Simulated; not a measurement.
Surface energy of the (10-12) surface of hcp Lu in its 1x1 cell, outermost plane spacing 0.68 Å in the ideal cut, worked from total energies, which count from the potentials' own zero.

All values below come from r2SCAN, at the PBE geometry (plane waves to 500 eV, PAW).

Slab: 12 atoms, 10.8 Å thick at the start; k 11x5x1, smearing 0.1 eV, dipole-corrected; single point; on the structure that PBE left under its start's symmetry; no spin, no spin-orbit, no U.

| quantity | value |
|---|---|
| slab, Lu12 | -176919.9545 eV |
| bulk cell, Lu2, on the slab's in-plane mesh | -29487.3956 eV |
| area of one face | 28.650 Å² |

Question: What surface energy follows, as the mean over the slab's two faces?

Answer: the slab holds N = 6 bulk cells, so E(slab) − N·E(bulk) = 4.419 eV. Divided by 2A = 57.30 Å² this is 77.1 meV/Å², and with 1 eV/Å² = 16.02 J/m², γ = 1.24 J/m².
